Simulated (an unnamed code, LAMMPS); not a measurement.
Amorphous Si, 512 atoms, melt quenched at 1 K/ps, density 0.99 of the crystal's. Cell 21.95 × 21.95 × 21.95 Å, Si512, 512 atoms. Prepared with EDIP (Si.edip) (LAMMPS): melt at 3000 K, cooled from 1700 to 500 K at 1 K/ps at fixed volume, minimised. 

Basis: localised support functions (accuracy medium) on a full density matrix. k-points: zone centre alone; occupations: Fermi-Dirac, 0.030 eV; spin polarisation not allowed. No spin-orbit coupling.

The relaxation was stopped after a set number of steps, with force components up to 0.074 eV/Å left.

**Question.** What is the computed energy, gap and bonding (PBE, support functions at accuracy medium on the grid of 420 eV (unnamed code))?

**Answer.** 
* **energy over the perfect crystal(s), per atom**: 0.202 eV/atom
* **electronic character of the cell**: no gap resolved at this smearing
* **coordination (neighbours within 2.807 Å)**: 1.4 % 3-fold, 94.1 % 4-fold, 4.5 % 5-fold
* **Si-Si bonds, mean ± spread**: 2.389 ± 0.062 Å
* **bond angles, mean ± spread**: 108.7° ± 13.0°
* **pressure**: -0.25 GPa
